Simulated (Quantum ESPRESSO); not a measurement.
Several settings converged on BaGaSnH (P3m1, 4 atoms in the cell)

```
BaGaSnH
1.0
    4.63239     0.00000     0.00000
   -2.31619     4.01176     0.00000
    0.00000     0.00000     5.42507
Ba Ga Sn H
1 1 1 1
Direct
  0.33333   0.66667   0.00907
  0.00000   0.00000   0.41329
  0.66667   0.33333   0.54075
  0.00000   0.00000   0.08981
```

Base method: LDA (PZ), GBRV 1.5 ultrasoft (LDA) pseudopotentials (plane waves; Quantum ESPRESSO).

Base settings: ecutwfc = 50 Ry; ecutrho = 250 Ry; occupations = smearing; smearing = fd; degauss = 0.0073499 Ry; K_POINTS = automatic 3 3 2 0 0 0; conv_thr = 1e-10 Ry.

The count of work is k-points × plane waves × bands × iterations; it is no time. Core times come from one kind of shared machine, to one figure; runs under 30 s give none.

**The k-point mesh**

The second cell is the first with its lattice scaled by 0.98.

Only quantities that move along the ladder and can be compared are tabulated.

```tsv
K_POINTS	free energy less the last step's (meV/atom)	energy of the compressed cell less the first (meV/atom)	pressure (GPa)	largest difference of a force vector from the last step's (eV/Å)	count of work / last
automatic 2 2 1 0 0 0	404.77	-27.64	-4.44	0.955	0.043
automatic 3 3 2 0 0 0	70.05	-25.02	-4.27	0.142	0.12
automatic 3 3 3 0 0 0	62.37	-28.37	-4.71	0.138	0.14
automatic 5 5 4 0 0 0	6.97	-28.97	-4.80	0.022	0.34
automatic 7 7 5 0 0 0	0.84	-29.15	-4.84	0.003	0.64
automatic 8 8 6 0 0 0	0.00	-29.05	-4.84	0.000	1.0
```

Coarsest K_POINTS that holds the forces within 0.01 eV/Å of the last step, with all finer ones: automatic 7 7 5 0 0 0; the step before is off by 0.022 eV/Å.

Coarsest K_POINTS that holds the free energy within 5 meV/atom of the last step, with all finer ones: automatic 7 7 5 0 0 0; the step before is off by 7.0 meV/atom.

Coarsest K_POINTS that holds the energy of the compressed cell less the first within 2 meV/atom of the last step, with all finer ones: automatic 3 3 3 0 0 0, at 0.14 of the last step's count of work; the step before is off by 4.0 meV/atom.

The energy difference between the two cells stays within 1 meV/atom of the last step's from automatic 3 3 3 0 0 0 on, the total only from automatic 7 7 5 0 0 0 on: much of the error is common to both cells and cancels.

**The k-point mesh at a smearing width of 0.05 eV**

In this ladder: degauss = 0.0036749 Ry.

The second cell is the first with its lattice scaled by 0.98.

Only quantities that move along the ladder and can be compared are tabulated.

| K_POINTS | free energy less the last step's (meV/atom) | energy of the compressed cell less the first (meV/atom) | pressure (GPa) | largest difference of a force vector from the last step's (eV/Å) | count of work / last | core time / last (rough) |
|---|---|---|---|---|---|---|
| automatic 3 3 2 0 0 0 | 72.95 | -25.36 | -4.20 | 0.155 | 0.087 | 0.2 |
| automatic 5 5 4 0 0 0 | 7.69 | -29.09 | -4.80 | 0.026 | 0.25 | 0.3 |
| automatic 8 8 6 0 0 0 | 0.36 | -29.14 | -4.85 | 0.002 | 0.73 | 0.5 |
| automatic 9 9 7 0 0 0 | 0.00 | -29.19 | -4.85 | 0.000 | 1.0 | 1 |

Coarsest K_POINTS that holds the pressure within 0.1 GPa of the last step, with all finer ones: automatic 5 5 4 0 0 0, at 0.25 of the last step's count of work and about 0.3 of the last step's time; the step before is off by 0.65 GPa.

Coarsest K_POINTS that holds the free energy within 1 meV/atom of the last step, with all finer ones: automatic 8 8 6 0 0 0; the step before is off by 7.7 meV/atom.

Coarsest K_POINTS that holds the energy of the compressed cell less the first within 0.5 meV/atom of the last step, with all finer ones: automatic 5 5 4 0 0 0, at 0.25 of the last step's count of work and about 0.3 of the last step's time; the step before is off by 3.8 meV/atom.

The energy difference between the two cells stays within 1 meV/atom of the last step's from automatic 5 5 4 0 0 0 on, the total only from automatic 8 8 6 0 0 0 on: much of the error is common to both cells and cancels.

**The SCF threshold**

The mesh stays at the base's, so the ladder's end is converged at best in this setting alone.

Only quantities that move along the ladder and can be compared are tabulated.

```tsv
conv_thr	free energy less the last step's (meV/atom)	pressure (GPa)	largest difference of a force vector from the last step's (eV/Å)	count of work / last
0.0073 Ry	9.59	47.68	1.265	0.35
7.3e-05 Ry	0.05	-8.73	0.067	0.53
7.3e-07 Ry	0.00	-4.31	0.002	0.65
1e-10 Ry	0.00	-4.27	0.000	0.82
7.3e-14 Ry	0.00	-4.27	0.000	1.0
```

Coarsest conv_thr that holds the free energy within 5 meV/atom of the last step, with all finer ones: 7.3e-05 Ry; the step before is off by 9.6 meV/atom.

Coarsest conv_thr that holds the forces within 0.02 eV/Å of the last step, with all finer ones: 7.3e-07 Ry; the step before is off by 0.067 eV/Å.

Coarsest conv_thr that holds the pressure within 0.2 GPa of the last step, with all finer ones: 7.3e-07 Ry; the step before is off by 4.5 GPa.

On the base run: the starting cell comes from a database of computed structures (which also holds hypothetical and non-ambient phases and stackings), without a prior relaxation at this level. Its lattice was rescaled by up to half a per cent. One atom was moved a little off its site on purpose. In the base run, with a pressure of about -4 GPa the cell is away from its equilibrium volume at this level. Without a gap this mesh is coarse (it stands for a supercell whose shortest vector is 11 Å).
